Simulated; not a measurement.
Zr2Si under load (space group I4/mcm): band-structure transport figures

Input:

```xyz
6
Lattice="-3.2371 3.2371 2.6050 3.2371 -3.2371 2.6050 3.2371 3.2371 -2.6050" Properties=species:S:1:pos:R:3 pbc="T T T"
Zr     4.2540     1.0168     0.0000
Zr    -1.0168     2.2203     2.6050
Zr     2.2203     1.0168     2.6050
Zr     1.0168     2.2203     0.0000
Si     0.0000     0.0000     3.9075
Si     0.0000     0.0000     1.3025
```

These are PBEsol, rigid bands (plane waves, PAW, scalar-relativistic) values and carry that method's errors. Condition of this run: hydrostatic pressure 5 GPa (the target of the relaxation). Cell: cell and atoms relaxed with PBEsol, then loaded as said.

```
Quantity                                                            Value
------------------------------------  -----------------------------------
density of states at the Fermi level    2.93 states/(eV·cell), both spins
bare Sommerfeld coefficient                     1.15 mJ/(mol of atoms·K²)
Drude plasma energy                          3.1 (x), 3.1 (y), 4.7 (z) eV
root-mean-square Fermi velocity                                 4.4e5 m/s
resistivity times τ                   52 (x), 52 (y), 22 (z) ×10⁻²² Ω·m·s
```

A metal at this level (no band gap); rigid bands, thermally averaged at 300 K, both spins. Spin-orbit coupling is left out. τ is one relaxation time for all states.

Formula and space group known from diffraction (Crystallography Open Database), not checked to be the room-temperature form: Zr2Si under load (space group I4/mcm).
